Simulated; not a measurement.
**TeO₂ (P4₁2₁2, No. 92)**

The numbers are results of r²SCAN (plane waves, PAW), not measurements.

Settings: plane-wave cutoff 560 eV, 8×8×6 k mesh (along the axes of the cell as run), Fermi–Dirac smearing 0.01 eV, scalar-relativistic PAW data made under PBE.

Cell (measured lattice):

```
CELL_PARAMETERS angstrom
      4.80820     0.00000     0.00000
      0.00000     4.80820     0.00000
      0.00000     0.00000     7.61200
ATOMIC_POSITIONS crystal
  Te 0.02680 0.02680 0.00000
  Te 0.47320 0.52680 0.25000
  Te 0.97320 0.97320 0.50000
  Te 0.52680 0.47320 0.75000
  O  0.13860 0.25760 0.18620
  O  0.24240 0.63860 0.43620
  O  0.86140 0.74240 0.68620
  O  0.75760 0.36140 0.93620
  O  0.63860 0.24240 0.56380
  O  0.74240 0.86140 0.31380
  O  0.36140 0.75760 0.06380
  O  0.25760 0.13860 0.81380
```

| Quantity | Value |
|---|---|
| band gap | 3.49 eV |
| smallest direct gap on the k points sampled | 3.57 eV |
| direct gap at Γ | 3.97 eV |

Note: cell and atoms aren't relaxed at this level (largest force component 0.18 eV/Å, pressure 2.0 GPa).

Spin–orbit coupling is not included.

The computed numbers hold no vibrational or temperature effects.

It cost roughly 6 core-minutes of CPU time.

The program is an electronic-structure code.
